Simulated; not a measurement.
# ZnGeP2, response to strain

The reference is ZnGeP2 in the chalcopyrite structure (space group I-42d, No. 122).

Space group I-42d (No. 122); a = 5.374 Å, b = 5.374 Å, c = 10.625 Å, α = 90.00°, β = 90.00°, γ = 90.00°

```
atom  site  symmetry       x       y       z
----  ----  --------  ------  ------  ------
Zn      4a      -4..  0.0000  0.0000  0.0000
Ge      4b      -4..  0.0000  0.0000  0.5000
P       8d       .2.  0.2504  0.2500  0.1250
```
(The calculation used a cell of 8 atoms; values per cell refer to that cell.)

Strains are applied to the cell and any free atomic positions relax.

Method: LDA, without spin-orbit coupling.

Notes on the quantities. pressure: mean of the normal stresses, compression positive.

```csv
change,pressure,shortest interatomic distance,smallest direct gap,hole mass
base,-0.01 GPa,2.317 Å,1.18 eV,"0.099 mₑ along c, 0.32 mₑ across (at Γ)"
isotropic strain −3.00 %,9.97 GPa,2.244 Å,0.97 eV,"0.13 mₑ along c, 0.28 mₑ across (at Γ)"
isotropic strain −2.25 %,7.07 GPa,2.263 Å,1.02 eV,"0.12 mₑ along c, 0.29 mₑ across (at Γ)"
isotropic strain −1.50 %,4.46 GPa,2.282 Å,1.08 eV,"0.12 mₑ along c, 0.30 mₑ across (at Γ)"
isotropic strain −0.75 %,2.11 GPa,2.301 Å,1.13 eV,"0.11 mₑ along c, 0.31 mₑ across (at Γ)"
```

Effective masses come from finite differences of ±0.01 Å⁻¹. Stability against distortions was not tested.
